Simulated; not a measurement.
Equilibrium volume per atom of TiGe2 (model structure, started from the C54 type, Fddd, No. 70, 6 atoms in the cell) at several levels of theory

No measured value is used here.

| level (code) | value (Å³/atom) |
|---|---|
| PBE | (withheld) |
| PBEsol | 15.49 |
| PBE-D3(BJ) | 15.45 |

Fill in the missing entries.


- PBE, value (Å³/atom): 16.15

The program's density-functional and Hartree–Fock values are scalar-relativistic unless marked +SOC, with PAW data made under PBE.

A model structure was made by putting elements into a prototype or built by hand; it is no filed structure, need not be a known phase, and can be a saddle point held by its symmetry.
